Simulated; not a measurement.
## By hand: energy of the reaction between neutral defects in SiC (4H, P6₃mc)

This concerns the energy of the reaction between neutral defects in SiC (4H, P6₃mc). Reaction: cell C + 64 SiC (4H) → cell A + cell B. A negative value means that the right-hand side lies lower.

A: a supercell of 128 sites of SiC (4H, P6₃mc) with C on a Si site (4 C at 1.68–1.70 Å); spin state with PBE: run without spin.

B: a supercell of 128 sites of SiC (4H, P6₃mc) with Si on a C site (4 Si at 2.16 Å); spin state with PBE: run without spin.

C: a supercell of 128 sites of SiC (4H, P6₃mc) with C on a Si site (3 C at 1.65–1.67 Å and 1 Si at 1.86 Å); Si on a C site (1 C at 1.86 Å and 3 Si at 2.20 Å); the closest two of these centres are 1.9 Å apart; spin state with PBE: run without spin.

Method: PAW, neutral cells at 0 K with nuclei at rest, on structures from PBE. The program runs with its default PAW set. Other levels take these structures. The lattices are those relaxed with PBE, so at other levels the solids can be strained, which adds to the spread. Larger cells are relaxed from a start prepared with the learned potential CHGNet till forces fall under 0.03 eV/Å, which some starts already meet. A dispersion term (D3(BJ), or D4 for r2SCAN) was computed beside these levels and is taken off wherever the name lacks it. The PAW files were made for PBE and serve at the other functionals too. Space groups of crystals are read within 0.01 Å. Cell A has symmetry P3m1 within 0.02 Å and got no random move, so less symmetric positions, which may lie lower, weren't tried. Cell B has symmetry P3m1 within 0.02 Å and got no random move, so less symmetric positions, which may lie lower, weren't tried. Cell C has symmetry Cm within 0.02 Å and got no random move, so less symmetric positions, which may lie lower, weren't tried.

Total energies of the cells in eV, at zero smearing width. They compare only within one column; the weights balance every element.

| cell | atoms | weight | r2SCAN | LDA |
|---|---|---|---|---|
| A: SiC:C_Si | 128 | +1 | -56653.53002 | -54170.16946 |
| B: SiC:Si_C | 128 | +1 | -57428.41151 | -54902.17012 |
| C: SiC:C_Si + Si_C | 128 | −1 | -57039.17357 | -54534.62178 |
| SiC (4H) | 128 | −1 | -57045.09749 | -54539.86311 |

r2SCAN: (-56653.53002) + (-57428.41151) − (-57039.17357) − (-57045.09749) = 2.330 eV.

LDA: (-54170.16946) + (-54902.17012) − (-54534.62178) − (-54539.86311) = 2.145 eV.

What follows from the r2SCAN value: Per mole of the reaction as written, 2.330 eV × 96.485 = 224.8 kJ.
